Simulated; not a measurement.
**The (10-11) surface of trigonal Se in its 1x1 cell, outermost plane spacing 0.25 Å in the ideal cut**

Calculation: PBE with D3(BJ) dispersion (plane waves to 420 eV, PAW).

Set-up: 15 atoms, 12.1 Å thick at the start; mesh 7x4x1; 0.025 eV smearing; dipole correction on; all atoms relaxed; no symmetry held; no spin (no spin-polarised run to compare, though such a face may carry moments), no spin-orbit, no U. The slab shows no gap over 0.04 eV on its mesh.

The surface energy (mean of both faces) is 0.58 J/m² and the surface energy before relaxation comes out as 0.67 J/m². The ionisation potential (bulk valence edge below the top vacuum level) is 5.19 eV. The energy released by relaxation is 0.28 eV and the cost comes out as very roughly 8 core-minutes.
